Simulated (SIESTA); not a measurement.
A user runs SIESTA on PbCl₃ (P6_3/mmc, 16 atoms in the cell; a hypothetical neutral solid, the lead chloride framework of a salt without its cations) and asks whether the run is sound. The aim is a self-consistent single point with DFT, LDA PW92, numerical atomic orbitals DZP, PseudoDojo LDA standard norm-conserving potentials (rewritten from UPF to PSML).

Cell that was meant: a = 8.3732 Å, b = 8.3732 Å, c = 13.9808 Å, α = 90.00°, β = 90.00°, γ = 120.00°.

Part of the input:

```
    0   0   1  0.0
%endblock kgrid.MonkhorstPack
OccupationFunction           FD
ElectronicTemperature        2000.0 meV

MaxSCFIterations             150
SCF.Mixer.Method             Broyden
```

The program printed (abridged):

```
reinit: Reading from file input.fdf

reinit: System Name: PbCl3
reinit: System Label: pbcl3

   [... lines left out ...]
       -4.186600    7.251404    0.000000
        0.000000    0.000000   13.980800

outcell: Cell vector modules (Ang)   :    8.373200    8.373200   13.980800
outcell: Cell angles (23,13,12) (deg):     90.0000     90.0000    120.0000
outcell: Cell volume (Ang**3)        :    848.8786
new_DM -- step:     1
Initializing Density Matrix...

Attempting to read DM from file... Failed...
DM filled with atomic data:

InitMesh: MESH = 90 x 90 x 180 = 1458000
InitMesh: Mesh cutoff (required, used) =   400.000   425.738 Ry

stepf: Fermi-Dirac step function
        iscf     Eharris(eV)        E_KS(eV)     FreeEng(eV)     dDmax    Ef(eV) dHmax(eV)
   scf:    1   -12938.358288   -12954.460081   -13041.671493  0.356185 -3.533535  3.098790
   scf:    2   -12955.647525   -12955.074307   -13042.136703  0.041312 -3.727916  2.135633
   scf:    3   -12956.325731   -12955.756836   -13042.522035  0.079303 -4.114506  0.290479
   scf:    4   -12955.843035   -12955.800736   -13042.531071  0.007699 -4.151377  0.100393
   scf:    5   -12955.794428   -12955.798046   -13042.533125  0.001745 -4.157922  0.028855
   [... lines left out ...]
   scf:   11   -12955.782659   -12955.782788   -13042.533246  0.000040 -4.156626  0.000346
   scf:   12   -12955.782449   -12955.782618   -13042.533246  0.000027 -4.156647  0.000284
   scf:   13   -12955.782366   -12955.782492   -13042.533246  0.000018 -4.156667  0.000236
   scf:   14   -12955.782309   -12955.782401   -13042.533246  0.000015 -4.156686  0.000195
   scf:   15   -12955.782258   -12955.782329   -13042.533246  0.000011 -4.156703  0.000160
   scf:   16   -12955.782218   -12955.782274   -13042.533246  0.000009 -4.156718  0.000131
SCF Convergence by DM+H criterion
max |DM_out - DM_in|         :     0.0000088823
max |H_out - H_in|      (eV) :     0.0001308580
SCF cycle converged after 16 iterations

Using DM_out to compute the final energy and forces

siesta: E_KS(eV) =           -12955.7823

siesta: E_KS - E_eggbox =    -12955.7823

siesta: Atomic forces (eV/Ang):
     1    0.000019   -0.000011    0.658364
     2   -0.000019    0.000011    0.658364
     3    0.000019   -0.000011   -0.658364
     4   -0.000019    0.000011   -0.658364
     5   -0.786595    0.454141   -0.000000
     6   -0.786577   -0.454129    0.000000
     7    0.000002   -0.908260   -0.000000
     8    0.786595   -0.454141    0.000000
     9    0.786577    0.454129   -0.000000
    10   -0.000002    0.908260    0.000000
   [... lines left out ...]
siesta: FreeEng =    -13042.533246
   [... lines left out ...]
siesta:    -0.000000   -0.013162    0.000000
siesta:     0.000000    0.000000   -0.018535

siesta: Cell volume =        848.878608 Ang**3

siesta: Pressure (static):
siesta:                Solid            Molecule  Units
siesta:           0.00016286          0.00009235  Ry/Bohr**3
siesta:           0.01495290          0.00847937  eV/Ang**3
siesta:          23.95718038         13.58545459  kBar
```

### Question
Can these results be used? Check the input.

### Answer
The run is not sound. The fault is a smearing width that is far too large. A width of many tenths of an electronvolt moves electrons far across the Fermi level or the gap, and the free energy and its derivatives carry a large smearing term. To fix it, use a width small against the gap or band features. The run converged in 16 iterations without an error; against the sound input the free energy drops by 2.75 eV/atom, the pressure goes from -4.34 to 2.40 GPa and the largest force goes from 1.181 to 0.908 eV/Å.

The sound input it was made from differs as follows (other fixes are possible):
```diff
-ElectronicTemperature        2000.0 meV
+ElectronicTemperature        50.0 meV
```

With that input, the run converged in 16 iterations: free energy E − TS -12998.5300 eV; top of the valence band (on the code's own zero) -7.06 eV; gap on the k-point mesh 0.27 eV; pressure -4.34 GPa; largest force (vector length) 1.181 eV/Å (DFT, LDA PW92, numerical atomic orbitals DZP, PseudoDojo LDA standard norm-conserving potentials (rewritten from UPF to PSML)).

On the sound input: the cell and the framework's atoms come from a database of published structures, without a prior relaxation at this level. The cations that balance the framework's charge are missing and the cell is neutral, so it lacks electrons that the real salt has, and its gap, pressure and forces are not those of the salt. Spin polarization and spin-orbit coupling are off. Values carry the incompleteness of an atom-centred basis. With a pressure of about -4 GPa the cell is away from its equilibrium volume at this level. Forces in this geometry exceed 1 eV/Å.
